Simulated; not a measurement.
Take Be$_{2}$C (space group Fm-3m, No. 225) as the base.

```
Be2C
1.0
    0.00000     2.16425     2.16425
    2.16425     0.00000     2.16425
    2.16425     2.16425     0.00000
Be C
2 1
Direct
  0.25000   0.25000   0.25000
  0.75000   0.75000   0.75000
  0.00000   0.00000   0.00000
```

Cartesian axes are those of the cell as printed.

Computed with PBE, spin-orbit coupling left out.

Perturbation: an isotropic linear strain of +0.50 %; the atoms relax in the strained cell.

Predict the stress tensor and what it implies for the stiffness.

Stress of the strained cell less that of the base (GPa, compression positive):
```
  -2.94    0.00    0.00
   0.00   -2.94    0.00
   0.00    0.00   -2.94
```

Then B = −ΔP/(ΔV/V₀) with ΔV/V₀ = 0.0151 gives secant stiffness values (nonlinear terms included at this strain): B ≈ 195 GPa.

Stability against distortions was not tested.
